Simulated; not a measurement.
The reference is KZnF3 in the cubic perovskite structure (space group Pm-3m, No. 221).

```xyz
5
Lattice="4.1275 0.0000 0.0000 0.0000 4.1275 0.0000 0.0000 0.0000 4.1275" Properties=species:S:1:pos:R:3 pbc="T T T"
K      0.0000     0.0000     0.0000
Zn     2.0637     2.0637     2.0637
F      2.0637     0.0000     2.0637
F      0.0000     2.0637     2.0637
F      2.0637     2.0637     0.0000
```

Cartesian axes are those of the cell as printed.

All numbers come from PBE (plane waves to 420 eV, PAW, no SOC).

For the base:

- Band gap: 3.71 eV
- Shortest interatomic distance: 2.064 Å

Perturbation: uniaxial strain ε_zz = −1.80 %, all other strain components held at zero, atoms relaxed at fixed cell.

Problem. What does the calculation give for the band gap, stress, hole mass and shortest interatomic distance after the change?

Solution. The band gap is nearly the same (3.71 eV against 3.72 eV); the stress (xx, yy, zz, yz, xz, xy; compression positive) is (0.90, 0.90, 2.30, 0.00, 0.00, 0.00) GPa; the hole mass amounts to 0.57 mₑ along z, 2.2 mₑ across (at R); the shortest interatomic distance falls by 0.037 Å, from 2.064 Å to 2.027 Å.

Masses are band curvatures over ±0.01 Å⁻¹ around the edge. Stability against distortions was not tested. Many cubic perovskites are stable only at high temperature; tilts and polar distortions were not tested.

The program is a code for electronic structure.
